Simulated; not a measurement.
The parent structure is Na in the bcc (W type) structure (space group Im-3m, No. 229; a = 4.199 Å; relaxed with 0.1 eV smearing). Axes: x, y, z lie along the cube axes.

All numbers come from PBE, no spin-orbit coupling.

Base values:

The shortest interatomic distance is 3.637 Å. The pressure comes out as 0.0 GPa.

Perturbation: a pure shear with ε_xy = ε_yx = 0.0200, atoms relaxed at fixed cell.

Task: Estimate the effect on the shortest interatomic distance.

Result: The shortest interatomic distance falls by 0.0483 Å to 3.588 Å.

Task: What happens to the pressure?

Result: The pressure (mean of the normal stresses, compression positive) stays 0.0 GPa.

Task: How does this affect the energy relative to the base?

Result: The energy goes up by 1.2 meV/atom.

The cells carry an imposed strain or load. Stability against distortions was not tested.
